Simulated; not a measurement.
## Response to strain in YN

The parent structure is YN in the rock salt structure (space group Fm-3m, No. 225).

```yaml
crystal:
  lattice:
    - [0.00000, 2.44784, 2.44784]
    - [2.44784, 0.00000, 2.44784]
    - [2.44784, 2.44784, 0.00000]
  atoms:
    - { symbol: Y, position: [0.00000, 0.00000, 0.00000] }
    - { symbol: N, position: [0.50000, 0.50000, 0.50000] }
```

Strains are applied to the cell and any free atomic positions relax.

All numbers come from r2SCAN (PAW; 500 eV plane waves; no spin-orbit coupling).

Notes on the quantities. energy relative to the base: free energy F.

| change | band gap | electron mass | energy relative to the base |
|---|---|---|---|
| base | 0.58 eV | 1.3 mₑ along k, 0.15 mₑ across (at X) | 0 meV/atom |
| isotropic strain +0.50 % | 0.61 eV | 1.3 mₑ along k, 0.15 mₑ across (at X) | +1.7 meV/atom |
| isotropic strain +1.00 % | 0.63 eV | 1.3 mₑ along k, 0.16 mₑ across (at X) | +6.8 meV/atom |
| isotropic strain +1.50 % | (withheld) | 1.3 mₑ along k, 0.16 mₑ across (at X) | (withheld) |
| isotropic strain +2.00 % | 0.67 eV | 1.3 mₑ along k, 0.17 mₑ across (at X) | +26 meV/atom |
| isotropic strain +2.50 % | 0.69 eV | 1.3 mₑ along k, 0.17 mₑ across (at X) | +40 meV/atom |
| isotropic strain +3.00 % | 0.71 eV | 1.3 mₑ along k, 0.17 mₑ across (at X) | +57 meV/atom |

Question: Fill in the withheld entries from the trend.

Answer: 
- isotropic strain +1.50 %, band gap: 0.65 eV
- isotropic strain +1.50 %, energy relative to the base: +15 meV/atom

Masses are band curvatures over ±0.01 Å⁻¹ around the edge. Along k means along the line from Γ to the band edge. Stability against distortions was not tested.
